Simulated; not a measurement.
**Competing hops of Rh vacancy in TaRh3 (Pm-3m), neutral cell**

Defect: Rh vacancy in TaRh3 (Pm-3m), neutral cell. All values below come from PBE, PAW (plane waves to 420 eV).

32-site cell at the relaxed PBE lattice, a 2×2×2 k-point mesh shifted by half a step, smearing 0.10 eV, spin-restricted, no finite-size correction. Energies are static. Spin-orbit coupling is left out. Forms of the defect that were not tried may lie lower.

Barriers: single points on a 4×4×4 k-point mesh shifted by half a step at the bands' geometries (they differ from the bands' own by up to 0.19 eV, and are uncertain by about as much).

| Route | Start site over the lowest site run (eV) | Hop (Å) | Forward barrier (eV) | Backward barrier (eV) | Neighbours at the start | Neighbours at the saddle | Saddle order | Forward, on the band's own sampling (eV) |
|---|---|---|---|---|---|---|---|---|
| one Ta neighbour of the other sublattice jumps into the vacancy and becomes an antisite | 0.00 | 2.31 | 1.89 | 0.56 | 4 Rh at 2.72, 2 Rh at 2.75, 4 Rh at 2.77, Rh at 2.80 Å | 4 Rh at 2.50, 2 Rh at 3.12; 2 Ta at 3.07 Å | not checked, on a symmetry element | 1.97 |
| one Rh atom jumps into the vacancy from a nearby Rh site | 0.00 | 2.71 | 1.93 | 1.93 | 2 Rh at 2.73, 2 Rh at 2.75, 3 Rh at 2.77; 2 Ta at 2.72, 2 Ta at 2.77 Å | 2 Rh at 2.56, 2 Rh at 3.01, 2 Rh at 3.05; 2 Ta at 2.53 Å | not checked, on a symmetry element | 1.85 |

Paths come from nudged elastic bands with a climbing image.  A band can be held on a symmetry element, so unchecked saddle points there may be too high.

The whole set of runs took around 1.6 core-hours (rough).
